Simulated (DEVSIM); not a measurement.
Device: Pd/Al2O3/p-In0.53Ga0.47As capacitor, at 250 K.

```csv
layer (left to right),material,thickness (nm),Na (cm⁻³)
1,Al2O3,13.0,-
2,In0.53Ga0.47As,1400,1.6e17
```

Metal gate on the left, work function 5.2 eV. Fixed charge at the semiconductor interface 4.2e10 cm⁻² (in units of +e); no interface traps.

The device is made up for the run: typed textbook-type constants, with dimensions and the other settings drawn at random. Values at 300 K; Nc and Nv go as T^1.5, mobilities as T to minus their exponent, the gap by Varshni's rule with the affinity fixed.

| parameter | Al2O3 | In0.53Ga0.47As |
|---|---|---|
| gap (eV) | 6.8 | 0.74 |
| affinity (eV) | 1.35 | 4.51 |
| permittivity | 9 | 13.9 |
| Nc (cm⁻³) | - | 2.1e17 |
| Nv (cm⁻³) | - | 7.7e18 |
| Varshni α (eV/K) | - | 0.00035 |
| Varshni β (K) | - | 190 |

Model (solved in DEVSIM): 1D Poisson equation in equilibrium, Boltzmann statistics, complete ionisation; no quantum confinement or tunnelling. Metal contacts follow the ideal Schottky-Mott rule: no Fermi-level pinning, no interface dipoles.

Base results: minimum of the low-frequency capacitance (μF/cm²) 0.133; flat-band voltage (V) 0.00; capacitance of the dielectric stack (μF/cm²) 0.613.

Problem. What follows from this one change: fixed charge 4.2e+10 → 6.72e+11 cm^-2?

Solution. minimum of the low-frequency capacitance little changed (0.134 μF/cm²); flat-band voltage 0.00 → -0.16 V; capacitance of the dielectric stack little changed (0.613 μF/cm²).

Problem. What follows from this one change: substrate doping 1.6e+17 → 8e+15 cm^-3?

Solution. minimum of the low-frequency capacitance 0.133 → 0.0402 μF/cm²; flat-band voltage 0.00 → 0.07 V; capacitance of the dielectric stack little changed (0.613 μF/cm²).

Problem. What follows from this one change: interface trap density 0 → 1e+12 cm^-2 eV^-1?

Solution. minimum of the low-frequency capacitance 0.133 → 0.215 μF/cm²; flat-band voltage 0.00 → -0.12 V; capacitance of the dielectric stack little changed (0.613 μF/cm²).

Problem. What follows from this one change: Al2O3 thickness 0.013 → 0.0072 μm?

Solution. minimum of the low-frequency capacitance 0.133 → 0.150 μF/cm²; flat-band voltage little changed (0.01 V); capacitance of the dielectric stack 0.613 → 1.11 μF/cm².

Problem. What follows from this one change: gate work function 5.2 → 4.9 eV?

Solution. minimum of the low-frequency capacitance little changed (0.133 μF/cm²); flat-band voltage 0.00 → -0.30 V; capacitance of the dielectric stack little changed (0.613 μF/cm²).
